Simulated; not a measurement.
## Si vacancy + Si vacancy + Pb interstitial in silicon

Computed with PBE, PAW (plane waves to 420 eV). The supercell holds 64 host sites (2×2×2 repeats of the unit cell), with a 2×2×2 shifted k-point sampling for the final energies. Sites at the start: the Si site; Si 2.37 Å away; midway between the emptied sites. Charged cells carry a point-charge image correction with potential alignment at far atoms. Dielectric constants: PBE linear response of the host. Host gap at this level: 0.61 eV. A cell of this size leaves errors of a few tenths of an eV. PBE underestimates the host's gap, which shifts levels and can delocalise carriers. Spin–orbit coupling is left out, which matters for these heavy elements. Each state is the lowest found from its start. The neutral defect was run only without spin polarisation: a triplet, which two electrons in a degenerate level would favour, wasn't tried and may lie lower, so its E_f may be too high.

Formation energies E_f are given with the Fermi level at the valence-band maximum. Chemical conditions: host crystal and elements as references (Δμ(Si) = 0.00 eV, Δμ(Pb) = 0.00 eV; Pb taken from its element, since no compound that bounds it was computed at this level; only phases computed here count, gases as isolated molecules at 0 K). Reference phases: Pb: fcc Pb, Si: silicon.

```json
[
 {"charge": "+1†", "moment (μB)": "1.0", "largest move off a lattice site (Å)": "0.09", "image correction with alignment (eV)": "0.09", "E_f, host crystal and elements as references (eV)": "–"},
 {"charge": "0†", "moment (μB)": "not spin-polarised", "largest move off a lattice site (Å)": "0.07", "image correction with alignment (eV)": "0.00", "E_f, host crystal and elements as references (eV)": "3.25"},
 {"charge": "−1†", "moment (μB)": "quenched", "largest move off a lattice site (Å)": "0.09", "image correction with alignment (eV)": "0.12", "E_f, host crystal and elements as references (eV)": "–"},
 {"charge": "−2†", "moment (μB)": "not spin-polarised", "largest move off a lattice site (Å)": "0.11", "image correction with alignment (eV)": "0.45", "E_f, host crystal and elements as references (eV)": "–"}
]
```

† Not settled in this cell, so no level is given: charge +1: carriers not clearly localised, level within 0.1 eV of a band edge or past it; charge 0: carriers not clearly localised; charge −1: a level filled in part, carriers not clearly localised, level within 0.1 eV of a band edge or past it; charge −2: a level filled in part, carriers not clearly localised, level within 0.1 eV of a band edge or past it.

Starting moments that weren't kept: charge −1 began with 1 μB and ended with 0.0.

Flagged in the runs: a strain field that reaches the edge of the cell.

All states together cost about 60 core-minutes (a rough figure).
